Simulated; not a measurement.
Start of a relaxation of a (4,4) gold nanotube:

```yaml
crystal:
  lattice:
    - [17.50000, 0.00000, 0.00000]
    - [0.00000, 17.50000, 0.00000]
    - [0.00000, 0.00000, 2.74000]
  atoms:
    - { symbol: Au, position: [0.67264, 0.50000, 0.00000] }
    - { symbol: Au, position: [0.62208, 0.62208, 0.50000] }
    - { symbol: Au, position: [0.50000, 0.67264, 0.00000] }
    - { symbol: Au, position: [0.37792, 0.62208, 0.50000] }
    - { symbol: Au, position: [0.32736, 0.50000, 0.00000] }
    - { symbol: Au, position: [0.37792, 0.37792, 0.50000] }
    - { symbol: Au, position: [0.50000, 0.32736, 0.00000] }
    - { symbol: Au, position: [0.62208, 0.37792, 0.50000] }
```

Computed with PBE (plane waves to 420 eV, PAW). Mesh 1×1×22. No spin polarisation. It repeats along c; a and b span vacuum. A hypothetical model, rolled from the flat sheet. Values not marked SOC lack spin–orbit coupling. Fermi–Dirac width 0.05 eV. Atoms and the period relax within the symmetry of the start, so flattening or buckling of the tube isn't tested.

**Question.** What does it relax into, and how much energy is released?

**Answer.** The free energy falls by 0.245 eV a period.

```yaml
crystal:
  lattice:
    - [17.50000, 0.00000, 0.00000]
    - [0.00000, 17.50000, 0.00000]
    - [0.00000, 0.00000, 2.72800]
  atoms:
    - { symbol: Au, position: [0.68029, 0.50000, 0.00000] }
    - { symbol: Au, position: [0.62749, 0.62749, 0.50000] }
    - { symbol: Au, position: [0.50000, 0.68029, 0.00000] }
    - { symbol: Au, position: [0.37251, 0.62749, 0.50000] }
    - { symbol: Au, position: [0.31971, 0.50000, 0.00000] }
    - { symbol: Au, position: [0.37251, 0.37251, 0.50000] }
    - { symbol: Au, position: [0.50000, 0.31971, 0.00000] }
    - { symbol: Au, position: [0.62749, 0.37251, 0.50000] }
```
